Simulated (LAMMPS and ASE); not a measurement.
Interatomic potentials scored against PBE on 6 thermal frames of a melt or glass made from Ge (diamond structure), 64 atoms, from CHGNet MD at 1510 K and 0 GPa (started from the melt; by its diffusion the run was liquid).

Reference: DFT, PBE, plane waves, the unnamed code's soft norm-conserving pseudopotentials, run with the unnamed code at one k-point, whose own sampling error enters the misses (most for metals); rms force 0.83 eV/Å, static pressure 0.2 GPa, which carries the basis error of a finite cutoff. Potentials ran in LAMMPS and ASE. The frames were drawn by MD with CHGNet 0.3.0, so they lie where that potential goes, which can favour it. The MPtrj networks were trained on PBE and PBE+U, and their training set holds relaxations of crystals, many of these compositions among them. Potentials trained on another functional, or fitted to measurement, also carry the gap between that and the reference.

- SevenNet-0: SevenNet-0, trained on MPtrj
- CHGNet 0.3.0: CHGNet 0.3.0, trained on MPtrj (PBE and PBE+U)
- SiCGe.tersoff-Si(D)-Ge: classical MD, LAMMPS pair style tersoff, file SiCGe.tersoff (SiCGe.tersoff-Si(D)-Ge)
- fitted Lennard-Jones: Lennard-Jones 12-6 pair potential, with sigma and epsilon fitted to these very forces
- Ge.tersoff: classical MD, LAMMPS pair style tersoff, file Ge.tersoff
- SNAP Ge_Zuo_JPCA2020.snap: classical MD, LAMMPS pair style snap, file Ge_Zuo_JPCA2020.snap
- SevenNet-l3i5: SevenNet-l3i5, trained on MPtrj
- CHGNet r2SCAN: CHGNet transfer-learned on r2SCAN data
- SNAP Ge_Zuo_JPCA2020.quadratic.snap: classical MD, LAMMPS pair style snap, file Ge_Zuo_JPCA2020.quadratic.snap

Problem. Which of these can stand in for the reference forces here, and which do worse than predicting no force at all?

Solution. Best of all: SevenNet-l3i5, 23 % of the rms force. Best of those that run as cheap classical or fitted potentials: fitted Lennard-Jones, 33 %. Within 20 %: none. Worse than zero force: SiCGe.tersoff-Si(D)-Ge, Ge.tersoff. All, as per cent of the rms force: SevenNet-l3i5 23, SevenNet-0 23, fitted Lennard-Jones 33, SNAP Ge_Zuo_JPCA2020.quadratic.snap 39, CHGNet 0.3.0 40, SNAP Ge_Zuo_JPCA2020.snap 51, CHGNet r2SCAN 76, SiCGe.tersoff-Si(D)-Ge 266, Ge.tersoff 329.

Caution: the potential Ge.tersoff is fitted to germanene, a single layer, and not to bulk or liquid Ge.
